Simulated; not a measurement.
# How the elastic constant C44 of fluorite ZrO₂ (high-temperature phase) moves with the method

No measured value is used here.

```
level (code)         value (GPa)  cell (Å³/atom)
-------------------  -----------  --------------
LDA                72.8           10.58
PBE                61.2           11.16
PBE-D3(BJ)          [?]           10.97
PBE0               75.0           10.86
```

Question: Some entries are withheld; supply them.

Answer: 
- PBE-D3(BJ), value (GPa): 64.3

LDA, PBE, PBE-D3(BJ), PBE0: symmetry holds this phase in the static calculation, where it need not be a minimum. PBE-D3(BJ): the dispersion coefficients are held fixed in the derivatives. Each level is taken at its own relaxed cell. The program's density-functional and Hartree–Fock values are scalar-relativistic unless marked +SOC, with PAW data made under PBE.
